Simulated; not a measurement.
Consider the following.

End structure of the (100) surface of silicon, 1 pair of surface atoms bonded, H on every dangling bond (bottom of the slab: built like the top, H on every dangling bond, free):

```xyz
24
Lattice="7.7357 0.0000 0.0000 0.0000 3.8679 0.0000 0.0000 0.0000 31.5000" Properties=species:S:1:pos:R:3 pbc="T T T"
Si     2.6603     0.0000     9.7433
Si     5.0754     0.0000     9.7433
Si     2.0350     1.9339    10.9585
Si     5.7007     1.9339    10.9585
Si     3.8679     1.9339    12.4444
Si     0.0000     1.9339    12.2224
Si     3.8679     0.0000    13.7618
Si     0.0000     0.0000    13.6350
Si     5.8018     0.0000    15.0662
Si     1.9339     0.0000    15.0662
Si     5.8018     1.9339    16.4338
Si     1.9339     1.9339    16.4338
Si     0.0000     1.9339    17.8649
Si     3.8679     1.9339    17.7381
Si     0.0000     0.0000    19.2775
Si     3.8679     0.0000    19.0556
Si     2.0350     0.0000    20.5414
Si     5.7007     0.0000    20.5414
Si     2.6603     1.9339    21.7567
Si     5.0754     1.9339    21.7567
H      2.1289     0.0000     8.3368
H      5.6069     0.0000     8.3368
H      2.1288     1.9339    23.1631
H      5.6069     1.9339    23.1631
```

Slab: 24 atoms, 15.2 Å thick at the start with caps and adatoms; k 2x4x1, smearing 0.025 eV, dipole-corrected; single point; on the structure that PBE left under its start's symmetry; no spin, no spin-orbit, no U.

Question: Give the gap of the slab on its k-mesh at the level HSE06, at the PBE geometry.

Answer: 1.67 eV

Question: Predict the highest filled level below the top vacuum level from HSE06, at the PBE geometry.

Answer: 5.33 eV
